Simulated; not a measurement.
## Step by step: reaction energy

This concerns the reaction energy. Reaction: K(BN)4 (P-6m2) + Cs (bcc) → Cs(BN)4 (P-6m2) + K (bcc). The sign is products less reactants.

Cs(BN)4 (P-6m2), 9 atoms in the cell; this is a structure built by hand that this text hasn't matched to a measured one; metallic (partly filled levels) with PBE. Conventional cell: a = b = 5.0293 Å, c = 9.2698 Å, α = β = 90.00°, γ = 120.00°.

K(BN)4 (P-6m2), 9 atoms in the cell; this is a structure built by hand that this text hasn't matched to a measured one; metallic (partly filled levels) with PBE. Conventional cell: a = 5.0210 Å, b = 5.0210 Å, c = 8.6792 Å, α = 90.00°, β = 90.00°, γ = 120.00°.

Method: PAW, neutral cells at 0 K with nuclei at rest, on structures from PBE. The program runs with its default PAW set. Other levels take these structures. The lattices are those relaxed with PBE without dispersion, so at other levels the solids can be strained. Both boron nitride compounds are hypothetical stacks of flat BN sheets with alkali atoms between them. Without dispersion the sheets drifted far apart (the K cell went from c = 5.5 Å to 8.68 Å), so the reaction energy holds for these swollen, weakly bound stacks and not for compact intercalated ones. A dispersion term (D3(BJ), or D4 for r2SCAN) was computed beside these levels and is taken off wherever the name lacks it. The runs are scalar-relativistic, without spin-orbit coupling.

Total energies of the cells in eV, at zero smearing width. They compare only within one column; the weights balance every element.

| cell | atoms | weight | r2SCAN |
|---|---|---|---|
| Cs(BN)4 (P-6m2) | 9 | +1 | -7862.10469 |
| K (bcc) | 1 | +1 | -1542.47772 |
| K(BN)4 (P-6m2) | 9 | −1 | -3718.63880 |
| Cs (bcc) | 1 | −1 | -5685.92245 |

r2SCAN: (-7862.10469) + (-1542.47772) − (-3718.63880) − (-5685.92245) = -0.021 eV.

What follows from the r2SCAN value: Per mole of the reaction as written, -0.021 eV × 96.485 = -2.0 kJ.
